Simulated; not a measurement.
Defect migration in corundum: interstitial Na, charge state +1. Method: HSE06, atoms relaxed with HSE06 at the PBE lattice, PAW (plane waves to 420 eV).

Settings: 120 host sites, the relaxed PBE lattice, a 2×2×2 k-point mesh shifted by half a step along c, smearing 0.01 eV, spin-restricted, no image-charge correction. No zero-point or tunnelling terms. The charge state is imposed; whether it is stable for some Fermi level was not computed. Sites that were not tried may lie lower.

One image of a converged migration path:

```yaml
crystal:
  lattice:
    - [9.61750, 0.00000, 0.00000]
    - [-4.80875, 8.32900, 0.00000]
    - [0.00000, 0.00000, 13.12510]
  atoms:
    - { symbol: Al, position: [0.00078, 0.00121, 0.35341] }
    - { symbol: Al, position: [0.00072, 0.50077, 0.35272] }
    - { symbol: Al, position: [0.50066, 0.00029, 0.35377] }
    - { symbol: Al, position: [0.50055, 0.50036, 0.35409] }
    - { symbol: Al, position: [0.33791, 0.17171, 0.19236] }
    - { symbol: Al, position: [0.33880, 0.66992, 0.18814] }
    - { symbol: Al, position: [0.83809, 0.17031, 0.18598] }
    - { symbol: Al, position: [0.83829, 0.67033, 0.18498] }
    - { symbol: Al, position: [0.16894, 0.33609, 0.31590] }
    - { symbol: Al, position: [0.16830, 0.83479, 0.31564] }
    - { symbol: Al, position: [0.67007, 0.33565, 0.31581] }
    - { symbol: Al, position: [0.66905, 0.83551, 0.31534] }
    - { symbol: Al, position: [0.33293, 0.16637, 0.48159] }
    - { symbol: Al, position: [0.33207, 0.66577, 0.48116] }
    - { symbol: Al, position: [0.83146, 0.16585, 0.48070] }
    - { symbol: Al, position: [0.83104, 0.66467, 0.47904] }
    - { symbol: O, position: [0.35078, 0.00283, 0.25188] }
    - { symbol: O, position: [0.35088, 0.50387, 0.25257] }
    - { symbol: O, position: [0.85009, 0.00253, 0.25016] }
    - { symbol: O, position: [0.85067, 0.50277, 0.24993] }
    - { symbol: O, position: [0.15516, 0.15544, 0.25231] }
    - { symbol: O, position: [0.15628, 0.65611, 0.25057] }
    - { symbol: O, position: [0.65712, 0.15565, 0.25079] }
    - { symbol: O, position: [0.65785, 0.65690, 0.25007] }
    - { symbol: O, position: [0.31921, 0.33343, 0.41737] }
    - { symbol: O, position: [0.31896, 0.83326, 0.41742] }
    - { symbol: O, position: [0.81949, 0.33325, 0.41664] }
    - { symbol: O, position: [0.81956, 0.83365, 0.41625] }
    - { symbol: O, position: [0.16590, 0.48612, 0.41689] }
    - { symbol: O, position: [0.16641, 0.98619, 0.41728] }
    - { symbol: O, position: [0.66656, 0.48520, 0.41641] }
    - { symbol: O, position: [0.66621, 0.98593, 0.41685] }
    - { symbol: O, position: [0.01325, 0.18068, 0.41719] }
    - { symbol: O, position: [0.01343, 0.68038, 0.41630] }
    - { symbol: O, position: [0.51344, 0.17970, 0.41780] }
    - { symbol: O, position: [0.51343, 0.68084, 0.41680] }
    - { symbol: O, position: [0.00360, 0.34975, 0.25043] }
    - { symbol: O, position: [0.00249, 0.84968, 0.25039] }
    - { symbol: O, position: [0.50450, 0.35115, 0.25337] }
    - { symbol: O, position: [0.50383, 0.85069, 0.25163] }
    - { symbol: Al, position: [0.32803, 0.16361, 0.68622] }
    - { symbol: Al, position: [0.32547, 0.66184, 0.68365] }
    - { symbol: Al, position: [0.82703, 0.16378, 0.68440] }
    - { symbol: Al, position: [0.82354, 0.65641, 0.68054] }
    - { symbol: Al, position: [0.16409, 0.33296, 0.51797] }
    - { symbol: Al, position: [0.16492, 0.83064, 0.51817] }
    - { symbol: Al, position: [0.66317, 0.33045, 0.51891] }
    - { symbol: Al, position: [0.66215, 0.82980, 0.51814] }
    - { symbol: Al, position: [0.99667, 0.99825, 0.63446] }
    - { symbol: Al, position: [0.99503, 0.49529, 0.64729] }
    - { symbol: Al, position: [0.49498, 0.99669, 0.64866] }
    - { symbol: Al, position: [0.49384, 0.49559, 0.64683] }
    - { symbol: Al, position: [0.16636, 0.33339, 0.81753] }
    - { symbol: Al, position: [0.15460, 0.82021, 0.81051] }
    - { symbol: Al, position: [0.66565, 0.33334, 0.81529] }
    - { symbol: Al, position: [0.64241, 0.82258, 0.81221] }
    - { symbol: O, position: [0.17800, 0.16549, 0.58210] }
    - { symbol: O, position: [0.17669, 0.66343, 0.58284] }
    - { symbol: O, position: [0.67612, 0.16401, 0.58403] }
    - { symbol: O, position: [0.67396, 0.65955, 0.57944] }
    - { symbol: O, position: [0.48214, 0.31578, 0.58355] }
    - { symbol: O, position: [0.48243, 0.81716, 0.58344] }
    - { symbol: O, position: [0.98260, 0.31623, 0.58343] }
    - { symbol: O, position: [0.98211, 0.81580, 0.58100] }
    - { symbol: O, position: [0.13954, 0.99246, 0.74975] }
    - { symbol: O, position: [0.14787, 0.49607, 0.75033] }
    - { symbol: O, position: [0.64583, 0.99741, 0.74974] }
    - { symbol: O, position: [0.64794, 0.49666, 0.74940] }
    - { symbol: O, position: [0.99297, 0.14615, 0.74904] }
    - { symbol: O, position: [0.99335, 0.64394, 0.74496] }
    - { symbol: O, position: [0.49342, 0.15051, 0.75337] }
    - { symbol: O, position: [0.48975, 0.64654, 0.74745] }
    - { symbol: O, position: [0.34328, 0.34465, 0.74936] }
    - { symbol: O, position: [0.34046, 0.84381, 0.75067] }
    - { symbol: O, position: [0.84216, 0.34223, 0.75017] }
    - { symbol: O, position: [0.81749, 0.83232, 0.73571] }
    - { symbol: O, position: [0.32852, 0.01105, 0.58511] }
    - { symbol: O, position: [0.32884, 0.51103, 0.58257] }
    - { symbol: O, position: [0.82937, 0.01247, 0.58051] }
    - { symbol: O, position: [0.82935, 0.50981, 0.58205] }
    - { symbol: Al, position: [0.17604, 0.34547, 0.02128] }
    - { symbol: Al, position: [0.18244, 0.83027, 0.02825] }
    - { symbol: Al, position: [0.67983, 0.33966, 0.02016] }
    - { symbol: Al, position: [0.66949, 0.83547, 0.01861] }
    - { symbol: Al, position: [0.95173, 0.96618, 0.82223] }
    - { symbol: Al, position: [0.99822, 0.49684, 0.85185] }
    - { symbol: Al, position: [0.49584, 0.00369, 0.85419] }
    - { symbol: Al, position: [0.49591, 0.49940, 0.85164] }
    - { symbol: Al, position: [0.36307, 0.19701, 0.99173] }
    - { symbol: Al, position: [0.33876, 0.67241, 0.98224] }
    - { symbol: Al, position: [0.83757, 0.16844, 0.98130] }
    - { symbol: Al, position: [0.82860, 0.66354, 0.97846] }
    - { symbol: Al, position: [0.00302, 0.00336, 0.15288] }
    - { symbol: Al, position: [0.00454, 0.50379, 0.15022] }
    - { symbol: Al, position: [0.50859, 0.00641, 0.15130] }
    - { symbol: Al, position: [0.50807, 0.50783, 0.15178] }
    - { symbol: O, position: [0.01500, 0.33513, 0.91727] }
    - { symbol: O, position: [0.98063, 0.80616, 0.89297] }
    - { symbol: O, position: [0.52595, 0.34438, 0.91858] }
    - { symbol: O, position: [0.51380, 0.83885, 0.91698] }
    - { symbol: O, position: [0.32738, 0.50556, 0.91596] }
    - { symbol: O, position: [0.31881, 0.99085, 0.92559] }
    - { symbol: O, position: [0.82192, 0.48491, 0.91756] }
    - { symbol: O, position: [0.82123, 0.98625, 0.91405] }
    - { symbol: O, position: [0.49693, 0.17667, 0.08746] }
    - { symbol: O, position: [0.49216, 0.67161, 0.08552] }
    - { symbol: O, position: [0.99334, 0.16918, 0.08259] }
    - { symbol: O, position: [0.99277, 0.67230, 0.08308] }
    - { symbol: O, position: [0.34220, 0.32861, 0.09089] }
    - { symbol: O, position: [0.34428, 0.82358, 0.08721] }
    - { symbol: O, position: [0.84069, 0.32311, 0.08466] }
    - { symbol: O, position: [0.84094, 0.82541, 0.08021] }
    - { symbol: O, position: [0.18762, 0.01587, 0.08986] }
    - { symbol: O, position: [0.18556, 0.52083, 0.08504] }
    - { symbol: O, position: [0.68619, 0.01758, 0.08321] }
    - { symbol: O, position: [0.68719, 0.51910, 0.08390] }
    - { symbol: O, position: [0.20673, 0.22927, 0.92225] }
    - { symbol: O, position: [0.16623, 0.68492, 0.91824] }
    - { symbol: O, position: [0.66778, 0.18150, 0.91831] }
    - { symbol: O, position: [0.66125, 0.68156, 0.91538] }
    - { symbol: Na, position: [0.10414, 0.01143, 0.95181] }
```
Cell charge +1.

Task: Which atoms (counted from 1) feel the largest forces?

Result: 
```json
[
 {"atom": "121", "element": "Na", "Fx": "-1.42", "Fy": "-0.36", "Fz (eV/Å)": "1.69"},
 {"atom": "102", "element": "O", "Fx": "-0.48", "Fy": "0.04", "Fz (eV/Å)": "-0.15"},
 {"atom": "113", "element": "O", "Fx": "0.13", "Fy": "-0.07", "Fz (eV/Å)": "0.37"},
 {"atom": "85", "element": "Al", "Fx": "0.20", "Fy": "0.02", "Fz (eV/Å)": "-0.26"},
 {"atom": "89", "element": "Al", "Fx": "0.07", "Fy": "-0.08", "Fz (eV/Å)": "-0.30"}
]
```
